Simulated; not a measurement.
Structure of liquid or glassy (it is in mid-quench) Si₃₀N₄₁Al (periodic cell): The frame is taken from the quench, at a set temperature of 2392 K (mean kinetic temperature of the ramp that ends there 2693 K), run with the CHGNet potential and a short-range wall. N atoms were pushed apart under 1.9 Å during the dynamics, to hinder bonds among them. The volume is set by the preparation, not predicted. It is a model cell: composition and starting density were chosen by hand, and all elements were melted together. Levels lie close to the Fermi energy in this frame, and no moments were tried. The stretch lasted under a few ps.

```xyz
72
Lattice="9.3184 0.0000 0.0000 0.0000 9.3184 0.0000 0.0000 0.0000 9.3184" Properties=species:S:1:pos:R:3 pbc="T T T"
Si     7.4572     0.7530     3.7907
Si     5.7903     3.6788     7.8926
Si     7.9734     4.7650     7.2954
Si     0.9779     2.5433     5.6325
Si     8.3227     1.7742     0.9558
Si     5.6641     0.5144     5.6900
Si     7.7000     6.2378     2.3307
Si     7.7939     4.0284     4.2097
Si     3.6268     2.3754     7.1956
Si     7.9357     1.4319     6.9330
Si     0.2236     9.0792     4.6637
Si     1.2866     3.6298     9.0508
Si     7.7716     7.6673     6.0106
Si     5.2422     5.3038     2.9120
Si     3.5507     4.0785     0.8908
Si     2.7867     0.0059     5.3397
Si     0.7457     4.6513     4.9603
Si     0.7251     5.9113     0.1579
Si     5.7111     2.5194     3.0194
Si     0.9985     7.2489     6.7312
Si     8.4771     8.0931     0.0981
Si     2.9169     7.7106     9.0955
Si     3.0931     4.8629     6.3430
Si     5.2078     5.7683     8.4093
Si     2.0740     1.5583     0.3738
Si     2.9389     6.2321     2.3258
Si     4.6839     7.0151     5.4364
Si     5.5900     7.9936     1.4640
Si     3.0938     9.2862     2.2600
Si     1.3221     3.0684     2.4333
N      4.7087     9.1454     2.1790
N      4.2504     3.9465     2.3555
N      6.7190     5.2973     8.1050
N      0.0688     1.2856     5.2762
N      1.5902     7.0399     8.4381
N      3.9935     6.4237     7.1814
N      8.0979     1.8823     2.6933
N      2.0032     2.3147     8.2602
N      6.8370     0.2566     6.6204
N      8.8372     5.1782     3.2626
N      4.4668     4.2805     8.8627
N      8.1983     8.4797     3.7444
N      8.5285     4.3138     5.6190
N      3.2319     0.1017     9.2347
N      2.1318     9.1127     3.7929
N      0.0604     0.3927     0.0722
N      1.8048     3.8345     6.2604
N      6.9640     8.5250     0.5933
N      1.4445     8.4909     5.7434
N      8.5413     7.4360     7.5020
N      5.6285     2.1359     1.2223
N      5.9772     4.0669     4.0102
N      0.1937     2.9636     1.0382
N      1.4844     6.0558     5.6227
N      5.9071     1.3748     4.2872
N      4.5037     7.2144     9.2274
N      4.4072     3.6517     6.5074
N      4.0302     6.3673     3.9067
N      7.4638     2.8974     7.6668
N      1.1666     3.1375     4.0028
N      6.7271     1.6140     0.3056
N      2.4098     1.6710     2.0096
N      4.4026     8.7955     5.2213
N      2.3597     1.5368     6.1005
N      0.2068     4.8344     8.1704
N      2.0731     4.7712     0.9732
N      2.4063     7.5731     1.4582
N      6.1667     6.2817     1.8350
N      8.9154     6.7337     1.0147
N      6.5546     6.7309     5.3301
N      4.8124     1.2095     7.1721
Al     5.1671     0.6749     8.8460
```

All values below come from PBE, scalar-relativistic without spin-orbit coupling (plane waves to 420 eV, PAW). Sampling: the zone centre alone; Fermi-Dirac width 0.1 eV; no spin polarisation. One k-point is coarse where levels lie close to the Fermi energy, as here: forces can move by some tenths of an eV/Å on a denser mesh.

### Question
What static pressure (without the ions' kinetic part) does the frame have on this sampling and cutoff?

### Answer
65.5 kbar

### Question
What forces act on the atoms?

### Answer

```
atom     Fx     Fy     Fz
----  -----  -----  -----
Si1    1.57   0.17  -2.25
Si2    0.57  -3.73  -2.10
Si3    6.12  -3.09  -1.05
Si4    6.04  -3.24   0.89
Si5    1.07  -4.07   0.42
Si6   -9.04   1.70  -0.57
Si7    8.11   0.17   0.66
Si8   -3.42   1.30  -4.61
Si9   -5.24  -3.80  -3.31
Si10   2.74   0.55   0.61
Si11   4.41  -2.62  -1.71
Si12  -4.69   1.36  -2.13
Si13  -2.20   0.65  -0.09
Si14  -3.25  -1.33   3.22
Si15   2.97  -1.36   0.57
Si16   0.64   2.83  -1.01
Si17   2.28   4.47  -0.91
Si18   1.56   1.04  -2.59
Si19  -1.21   2.63  -1.97
Si20  -1.47  -1.39   2.91
Si21   0.76   3.02  -2.62
Si22   1.43   2.81   2.03
Si23   1.41   3.35   0.13
Si24  -5.92   7.85   0.63
Si25   0.38  -8.77  -0.21
Si26   0.72   2.11   2.53
Si27   2.40   0.40   0.23
Si28   0.09  -1.62  -3.87
Si29  -3.71  -1.62   0.59
Si30   0.02  -2.30  -2.89
N31    2.07  -0.08   1.18
N32    1.42  -0.90   2.01
N33   -2.46  -0.83   0.72
N34   -8.11  -0.93   1.05
N35   -1.58  -0.96  -2.06
N36    0.10  -2.56  -5.22
N37   -2.13  -0.04   1.09
N38    1.71   3.04  -1.15
N39    7.56  -4.09   2.48
N40   -2.74  -0.32  -0.47
N41    1.38  -0.01   0.78
N42   -0.54   1.40   0.48
N43   -0.32  -0.39   4.15
N44   -0.78   2.97   0.68
N45   -0.40   1.03  -3.66
N46   -1.19   1.53   1.08
N47   -1.58   1.03   0.04
N48   -2.33   0.02   0.48
N49   -2.33  -1.70   4.10
N50    1.49  -0.26   0.05
N51    1.78  -1.01  -1.95
N52    3.75  -0.59  -1.20
N53    3.12   2.21  -1.01
N54    0.71  -0.96  -0.89
N55    2.18   0.01  -0.55
N56    5.04  -1.31   2.14
N57    1.17   2.28  -0.34
N58    0.85  -1.66  -1.48
N59   -1.56   2.46  -1.37
N60   -0.72   3.21   2.13
N61   -3.56   1.63   2.55
N62   -0.42   1.66   0.16
N63    0.32  -2.53   1.66
N64    3.26  -0.53  -0.38
N65    0.62  -1.23   2.64
N66   -4.86   0.64  -1.31
N67    0.06   0.76   2.43
N68   -1.71  -0.19   1.00
N69   -2.32  -0.47   2.67
N70   -2.48   0.59   0.53
N71    0.49   0.72   1.13
Al72  -0.09  -1.11   2.08
```
(forces in eV/Å)
